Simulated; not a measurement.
**Pt: energy against volume**

Pt (fcc, Fm-3m, 14.777 Å³/atom at rest, cube axes along x, y and z) under an equal strain ε along all three axes. LDA in a plane-wave DFT program (PAW, default set), 420 eV, 29×29×29 Γ-centred mesh, Fermi-Dirac smearing 0.10 eV; ions are relaxed within the symmetry of each cell.

Here V stands for volume and E for E less E0.

```csv
volume (Å³/atom),E less E0 (meV/atom),pressure (GPa)
13.487,?,?
13.908,53.19,21.73
14.122,28.84,15.61
14.338,12.17,9.97
14.556,2.70,4.78
14.777,0.00,0.00
15.000,3.64,-4.39
15.225,13.21,-8.41
15.452,28.34,-12.10
15.681,48.66,-15.46
```

Fit E of the 9 rows that show it with the third-order Birch-Murnaghan form, a cubic in V^(-2/3). With u = V^(-2/3) - 0.166, the rows have u = 0.006911, 0.005160, 0.003437, 0.001741, 0.000064, -0.001586, -0.003210, -0.004808, -0.006381. Least squares gives E = 0.015 - 467.75·u + 1149963·u² + 4494075·u³. Residuals (row less fit): 0.000, 0.003, -0.004, -0.010, 0.010, 0.008, -0.007, -0.008, 0.005; standard error 0.009 (degrees of freedom: 5). Its minimum lies at u = 0.000203, so V0 = (0.166203)^(-3/2) = 14.76. There d²E/du² = 2305000 and d³E/du³ = 2.696e7, so B0 = (4/9) × 14.76^(-7/3) × 2305000 × 0.160218 = 307 GPa (the last factor turns the table's units into GPa).

Problem. Predict the withheld E at V = 13.487 from the fit, and compare with the calculation.

Solution. u = 0.010491, so E = 0.015 - 467.75 × 0.010491 + 1149963 × 0.010491² + 4494075 × 0.010491³ = 126.863 meV/atom. The calculation gives 126.92 meV/atom, 0.057 meV/atom above the prediction (0.0 % of the range of E in the table). The row lies outside the fitted rows, so this is an extrapolation. From the scatter of the fitted rows alone, a prediction at this place has a standard error of 0.045 meV/atom, so the miss is 1.3 times that.

In a metal these values are sensitive to mesh and smearing; energies are taken to zero smearing, stresses follow the free energy. Other structures, which can take over under pressure, weren't tried. Rows are the converged runs of the series near zero and its far end; series whose fitted rows scatter by over a few per cent of the range, as at a crossing or softening among them, aren't shown in this form.
